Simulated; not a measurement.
# Pb: biaxial strain −3.00 %, plane normal [001], relaxed out of plane

The reference is Pb in the fcc (Cu type) structure (space group Fm-3m, No. 225; a = 5.040 Å; relaxed with 0.1 eV smearing). Axes: x, y, z lie along the cube axes.

Perturbation: compressive biaxial strain of 3.00 % in the plane normal to [001], as in epitaxy on a mismatched substrate; the out-of-plane cell vector and the atoms relax.

Method: PBE, PAW, cutoff 420 eV, scalar-relativistic without spin-orbit coupling. Γ-centred 23×23×23 mesh, Fermi–Dirac width 0.1 eV.

The volume per atom drops by 0.51 Å³ (32.01 Å³ → 31.50 Å³) and the shortest interatomic distance decreases by 0.202 bohr to 6.533 bohr. The energy goes up by 5.9 meV/atom and the band gap stays zero. The out-of-plane strain comes out as +4.59 % and the ratio −ε⊥/ε∥ comes out as 1.53. The mean in-plane stress (compression positive) is +1.1 GPa.

Cost of the whole job for the changed cell (relaxation, final SCF and bands): about 40 core-seconds (a rough figure).

Stability against distortions was not tested.
